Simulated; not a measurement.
```yaml
crystal:
  lattice:
    - [3.13023, 0.00000, 0.00000]
    - [0.00000, 5.01815, 0.00000]
    - [0.00000, 0.00000, 22.52092]
  atoms:
    - { symbol: Al, position: [0.00000, 0.99404, 0.99982] }
    - { symbol: N, position: [0.00000, 0.37288, 0.00093] }
    - { symbol: Al, position: [0.50000, 0.49373, 0.04027] }
    - { symbol: N, position: [0.50000, 0.87390, 0.03967] }
    - { symbol: Al, position: [0.50000, 0.99373, 0.11992] }
    - { symbol: N, position: [0.50000, 0.37390, 0.12051] }
    - { symbol: Al, position: [0.00000, 0.49404, 0.16037] }
    - { symbol: N, position: [0.00000, 0.87288, 0.15925] }
    - { symbol: Ga, position: [0.00000, 0.99638, 0.24216] }
    - { symbol: N, position: [0.00000, 0.38311, 0.24055] }
    - { symbol: Ga, position: [0.50000, 0.49611, 0.28496] }
    - { symbol: N, position: [0.50000, 0.88173, 0.28611] }
    - { symbol: Ga, position: [0.50000, 0.99714, 0.36881] }
    - { symbol: N, position: [0.50000, 0.38185, 0.36778] }
    - { symbol: Ga, position: [0.00000, 0.49717, 0.41162] }
    - { symbol: N, position: [0.00000, 0.88183, 0.41262] }
    - { symbol: Ga, position: [0.00000, 0.99720, 0.49536] }
    - { symbol: N, position: [0.00000, 0.38187, 0.49440] }
    - { symbol: Ga, position: [0.50000, 0.49720, 0.53824] }
    - { symbol: N, position: [0.50000, 0.88187, 0.53919] }
    - { symbol: Ga, position: [0.50000, 0.99720, 0.62195] }
    - { symbol: N, position: [0.50000, 0.38187, 0.62100] }
    - { symbol: Ga, position: [0.00000, 0.49720, 0.66482] }
    - { symbol: N, position: [0.00000, 0.88187, 0.66579] }
    - { symbol: Ga, position: [0.00000, 0.99717, 0.74857] }
    - { symbol: N, position: [0.00000, 0.38183, 0.74757] }
    - { symbol: Ga, position: [0.50000, 0.49714, 0.79138] }
    - { symbol: N, position: [0.50000, 0.88185, 0.79240] }
    - { symbol: Ga, position: [0.50000, 0.99611, 0.87523] }
    - { symbol: N, position: [0.50000, 0.38173, 0.87408] }
    - { symbol: Ga, position: [0.00000, 0.49638, 0.91803] }
    - { symbol: N, position: [0.00000, 0.88311, 0.91964] }
```

Calculation: PBE (plane waves to 420 eV, PAW). No spin–orbit coupling; PBE gaps are too small against experiment. Its k-point mesh 8×5×1, Fermi–Dirac width 0.01 eV.

Task: This cell holds two materials in layers. Name them, and give its gap.

Result: A (10-10) superlattice of 2 layers of AlN and 6 of GaN (both in the wurtzite type), in-plane lattice that of AlN; the cell holds Al4N16Ga12.
The strain of bulk GaN held on this lattice, in plane and along the normal is -2.73 and -4.30 %, then +2.30 % and the PBE gap of the superlattice over the mesh and listed points off it comes out as 2.21 eV.
